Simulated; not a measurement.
We consider CsCl-type FeAl, described by PBE (plane waves, PAW).

Numerical settings: plane-wave cutoff 520 eV, 22×22×22 k mesh, Fermi–Dirac smearing of 0.032 eV width, no spin polarisation (the non-magnetic state, though PBE favours a ferromagnetic one for this compound), scalar-relativistic PAW data made under PBE.

Computed at the level's own relaxed cell.

Hill averages of the elastic tensor: K = 179.9 GPa, G = 105.9 GPa. Volume 11.810 Å³/atom, mean atomic mass 41.413 u.

Question: Work out the density, the sound velocities of a polycrystal and the elastic Debye temperature, and Pugh's ratio at this level.

Answer: ρ = 1.66054 × 41.413/11.810 = 5.823 g/cm³. v_l = √[(K + 4G/3)/ρ] = 7.426 km/s and v_t = √(G/ρ) = 4.265 km/s. The mean follows from 3/v_m³ = 1/v_l³ + 2/v_t³: v_m = 4.737 km/s. Θ_D = (ħ/k_B) v_m (6π²/V)^(1/3) = 76.38 K Å s/km × 4.737 × 1.7116 Å⁻¹ = 619 K, counting all atoms of the cell. K/G = 1.70, to be set beside Pugh's rough bound of 1.75 between brittle and ductile metals.

The program is a quantum-chemistry and plane-wave code.
